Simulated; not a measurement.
Terminations of the (100) surface of germanium, measured from the surface '2 pairs of surface atoms bonded, H on every dangling bond'. Atoms come from or go to: Cl: ½ Cl2(g), F: ½ F2(g), H: ½ H2(g). ΔE is the energy of forming the row's surface from that one (negative: more stable at these reservoirs); the vacuum level's shift is aligned on the shared bottom. No zero-point or thermal terms. These are constructed structures in small cells; real faces may alloy, dewet or reconstruct in larger ones, and not all known structures of the face are among them. Slabs of about 15 Å with all that they carry, Fermi-Dirac smearing of 0.025 eV. Bottom of the slabs: surface atoms bonded in pairs, H on every dangling bond, free, also where the top is unpaired. 'Like top atoms' are the topmost atoms of one element: the caps where there are any, else Ge. The gaps are those of thin slabs, widened by confinement, not of bulk germanium. Relaxed from the named starts with such symmetry as they have, on meshes of like density; energies extrapolated to zero smearing; no spin-orbit coupling, no U. Spin-polarised runs, if any, are marked in brackets, and their order is one that fits the cell; the others ran without spin. Where a second, spin-polarised start was run, the lower counts. A dash marks a value that is undefined for that row (no clear gap, or no work function of a gapped slab) or was not read reliably on its mesh.

These are PBE (plane waves to 420 eV, PAW) values and carry that method's errors.

```json
[
 {"surface": "unpaired: 0 pairs of surface atoms bonded, no caps (2 Ge–Ge bonds formed; like top atoms buckled by 1.0 Å)", "atoms added per 1x1": "-1 H", "ΔE per 1x1 (eV)": "0.54", "slab gap (eV)": "–", "shift of the vacuum level (eV)": "0.13"},
 {"surface": "unpaired: 0 pairs of surface atoms bonded, H on every dangling bond (like top atoms buckled by 1.1 Å)", "atoms added per 1x1": "+1 H", "ΔE per 1x1 (eV)": "0.16", "slab gap (eV)": "0.81", "shift of the vacuum level (eV)": "-0.05"},
 {"surface": "2 pairs of surface atoms bonded, Cl on a paired Ge at depth 0.0 Å, H on the other 3 dangling bonds", "atoms added per 1x1": "+0.25 Cl, -0.25 H", "ΔE per 1x1 (eV)": "-0.38", "slab gap (eV)": "?", "shift of the vacuum level (eV)": "0.58"},
 {"surface": "2 pairs of surface atoms bonded, Cl on every dangling bond", "atoms added per 1x1": "+1 Cl, -1 H", "ΔE per 1x1 (eV)": "-1.41", "slab gap (eV)": "?", "shift of the vacuum level (eV)": "1.53"},
 {"surface": "2 pairs of surface atoms bonded, H on every dangling bond", "atoms added per 1x1": "none", "ΔE per 1x1 (eV)": "0.00", "slab gap (eV)": "0.81", "shift of the vacuum level (eV)": "0.00"},
 {"surface": "2 pairs of surface atoms bonded, H on all but both atoms of one pair (paired Ge at depth 0.0 Å)", "atoms added per 1x1": "-0.5 H", "ΔE per 1x1 (eV)": "0.25", "slab gap (eV)": "0.35", "shift of the vacuum level (eV)": "0.02"},
 {"surface": "2 pairs of surface atoms bonded, Cl on both atoms of one pair (paired Ge at depth 0.0 Å), H elsewhere", "atoms added per 1x1": "+0.5 Cl, -0.5 H", "ΔE per 1x1 (eV)": "-0.73", "slab gap (eV)": "0.75", "shift of the vacuum level (eV)": "0.98"},
 {"surface": "2 pairs of surface atoms bonded, no caps [spin start, no net moment]", "atoms added per 1x1": "-1 H", "ΔE per 1x1 (eV)": "0.50", "slab gap (eV)": "?", "shift of the vacuum level (eV)": "0.04"},
 {"surface": "2 pairs of surface atoms bonded, H on 3 of 4 dangling bonds, none on a paired Ge at depth 0.0 Å [spin, 1.0 μB a cell]", "atoms added per 1x1": "-0.25 H", "ΔE per 1x1 (eV)": "?", "slab gap (eV)": "–", "shift of the vacuum level (eV)": "0.04"},
 {"surface": "unpaired: 0 pairs of surface atoms bonded, F on every dangling bond (like top atoms buckled by 1.7 Å)", "atoms added per 1x1": "+2 F, -1 H", "ΔE per 1x1 (eV)": "-6.07", "slab gap (eV)": "0.48", "shift of the vacuum level (eV)": "2.69"}
]
```

Some entries are withheld; supply them.


- 2 pairs of surface atoms bonded, Cl on a paired Ge at depth 0.0 Å, H on the other 3 dangling bonds, slab gap (eV): 0.79
- 2 pairs of surface atoms bonded, Cl on every dangling bond, slab gap (eV): 0.62
- 2 pairs of surface atoms bonded, no caps [spin start, no net moment], slab gap (eV): 0.40
- 2 pairs of surface atoms bonded, H on 3 of 4 dangling bonds, none on a paired Ge at depth 0.0 Å [spin, 1.0 μB a cell], ΔE per 1x1 (eV): 0.18
